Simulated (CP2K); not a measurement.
**Several settings converged on La (Fm-3m, 1 atom in the cell)**

```
La
1.0
    3.77499     0.00000     0.00000
    1.88749     3.26924     0.00000
    1.88749     1.08974     3.08226
La
1
Direct
  0.00000   0.00000   0.00000
```

Base method: LDA (Pade form), GPW, DZVP-MOLOPT-SR-GTH basis, GTH-PADE potentials (GTH_POTENTIALS) (CP2K).

Base settings: CUTOFF = 500 Ry; REL_CUTOFF = 60 Ry; SMEAR/METHOD = FERMI_DIRAC; ELECTRONIC_TEMPERATURE = 1160.45 K; KPOINTS/SCHEME = MONKHORST-PACK 4 4 4; GAMMA_CENTERED = T; XC_FUNCTIONAL = PADE; La/BASIS_SET = DZVP-MOLOPT-SR-GTH-q11; La/POTENTIAL = GTH-PADE-q11; METHOD = GPW.

**The setting rel cutoff**

The second cell is the first with its lattice scaled by 0.98.

The mesh stays at the base's, so the ladder's end is converged at best in this setting alone.

Only quantities that move along the ladder and can be compared are tabulated.

```tsv
REL_CUTOFF	free energy less the last step's (meV/atom)	energy of the compressed cell less the first (meV/atom)	pressure (GPa)
10 Ry	-584.58	71.57	4.44
20 Ry	15.25	-12.72	-1.51
30 Ry	0.46	-13.60	-1.62
50 Ry	0.01	-13.46	-1.61
60 Ry	0.00	-13.46	-1.61
80 Ry	0.00	-13.46	-1.61
100 Ry	0.00	-13.46	-1.61
```

Coarsest REL_CUTOFF that holds the pressure within 0.05 GPa of the last step, with all finer ones: 30 Ry; the step before is off by 0.10 GPa.

Coarsest REL_CUTOFF that holds the free energy within 0.5 meV/atom of the last step, with all finer ones: 30 Ry; the step before is off by 15 meV/atom.

Coarsest REL_CUTOFF that holds the energy of the compressed cell less the first within 1 meV/atom of the last step, with all finer ones: 20 Ry; the step before is off by 85 meV/atom.

The energy difference between the two cells stays within 1 meV/atom of the last step's from 20 Ry on, the total only from 30 Ry on: much of the error is common to both cells and cancels.

**The setting eps default**

The mesh stays at the base's, so the ladder's end is converged at best in this setting alone.

Only quantities that move along the ladder and can be compared are tabulated.

```csv
EPS_DEFAULT,free energy less the last step's (meV/atom)
1e-07,-1.43
1e-08,0.19
1e-10,0.03
1e-11,0.00
1e-12,0.00
1e-14,0.00
```

Coarsest EPS_DEFAULT that holds the free energy within 0.5 meV/atom of the last step, with all finer ones: 1e-08; the step before is off by 1.4 meV/atom.

On the base run: the starting cell comes from a database of computed structures (which also holds hypothetical and non-ambient phases and stackings), without a prior relaxation at this level. Its lattice was rescaled by up to half a per cent. Values carry the incompleteness of an atom-centred basis. Without a gap this mesh is coarse (it stands for a supercell whose shortest vector is 15 Å).
